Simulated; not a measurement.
**Response to strain in AgCl**

The parent structure is AgCl in the rock salt structure (space group Fm-3m, No. 225).

```yaml
crystal:
  lattice:
    - [0.00000, 2.80575, 2.80575]
    - [2.80575, 0.00000, 2.80575]
    - [2.80575, 2.80575, 0.00000]
  atoms:
    - { symbol: Ag, position: [0.00000, 0.00000, 0.00000] }
    - { symbol: Cl, position: [0.50000, 0.50000, 0.50000] }
```

Cartesian axes are those of the cell as printed.

Strains are applied to the cell and any free atomic positions relax; under biaxial strain the out-of-plane vector relaxes too.

The values are results of PBE, no spin-orbit coupling, not measurements.

Candidates:
(a) biaxial strain −1.50 %, plane normal [001], relaxed out of plane
(b) biaxial strain +1.50 %, plane normal [001], relaxed out of plane
(c) biaxial strain −0.50 %, plane normal [001], relaxed out of plane
(d) biaxial strain +2.00 %, plane normal [001], relaxed out of plane
(e) biaxial strain +3.00 %, plane normal [001], relaxed out of plane

Q: Order them by out-of-plane strain, highest first.

A: (a) biaxial strain −1.50 %, plane normal [001], relaxed out of plane (+2.26 %), (c) biaxial strain −0.50 %, plane normal [001], relaxed out of plane (+0.71 %), (b) biaxial strain +1.50 %, plane normal [001], relaxed out of plane (-1.97 %), (d) biaxial strain +2.00 %, plane normal [001], relaxed out of plane (-2.56 %), (e) biaxial strain +3.00 %, plane normal [001], relaxed out of plane (-3.66 %)

Stability against distortions was not tested.
